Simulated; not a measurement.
The reference is MoN in the NiAs type structure (space group P6_3/mmc, No. 194; a cell from a computed database, its experimental status unchecked).

```cif
data_Mo2N2
_chemical_formula_sum 'Mo2 N2'
_space_group_name_H-M_alt 'P 1'
_space_group_IT_number 1
_cell_length_a 2.83048
_cell_length_b 2.83048
_cell_length_c 5.63895
_cell_angle_alpha 90.000
_cell_angle_beta 90.000
_cell_angle_gamma 120.000
loop_
_space_group_symop_operation_xyz
  'x, y, z'
loop_
_atom_site_label
_atom_site_type_symbol
_atom_site_fract_x
_atom_site_fract_y
_atom_site_fract_z
_atom_site_occupancy
Mo1 Mo 0.00000 0.00000 0.00000 1
Mo2 Mo 0.00000 0.00000 0.50000 1
N1 N 0.66667 0.33333 0.25000 1
N2 N 0.33333 0.66667 0.75000 1
```

The other end (x = 1) is MoSb in the NiAs type structure (space group P6_3/mmc, No. 194; a hypothetical phase, not in the database extracts checked): 19.16 Å³/atom, gap zero; this end may not be an ambient phase.

Method: PBEsol (PAW, without spin-orbit coupling), earlier PAW set.

For the base:

The shortest interatomic distance comes out as 2.158 Å.

One thing is altered: a fraction x = 0.833 of the N sites is given to Sb, ordered in a cell of 12 atoms (starting symmetry R32) and fully relaxed.

Starting cell:

```
CELL_PARAMETERS angstrom
     -5.16389    -2.98137     0.00000
     -5.16389     2.98137     0.00000
     -3.44259     0.00000    -6.85842
ATOMIC_POSITIONS crystal
  Mo 0.00000 0.00000 0.00000
  Mo 0.66667 0.66667 0.00000
  Mo 0.33333 0.33333 0.00000
  Mo 0.16667 0.16667 0.50000
  Mo 0.83333 0.83333 0.50000
  Mo 0.50000 0.50000 0.50000
  Sb 0.75000 0.08333 0.75000
  Sb 0.41667 0.75000 0.75000
  N  0.08333 0.41667 0.75000
  Sb 0.91667 0.58333 0.25000
  Sb 0.58333 0.25000 0.25000
  Sb 0.25000 0.91667 0.25000
```

Q: What happens to the mixing energy, shortest interatomic distance and deviation of the volume from the linear?

A: The mixing energy comes out as +0.08 eV/atom (to 0.01 eV only: unlike meshes or grids) (against an end that may be hypothetical); the shortest interatomic distance falls by 0.0746 Å, from 2.158 Å to 2.084 Å; the deviation of the volume from the linear (Vegard-type) interpolation amounts to +9.4 %.

These are small ordered cells, not random alloys; other orderings at the same x differ. Spin-orbit coupling, missing from the scalar runs, can matter with Sb. No phonon test of stability was made. The final runs are not spin-polarised. Under x(Sb) = 0.833, 12 atoms, R32 the cell changed shape so far that it is another structure. The zero or small gap of Mo6Sb5N can change with the level of theory.
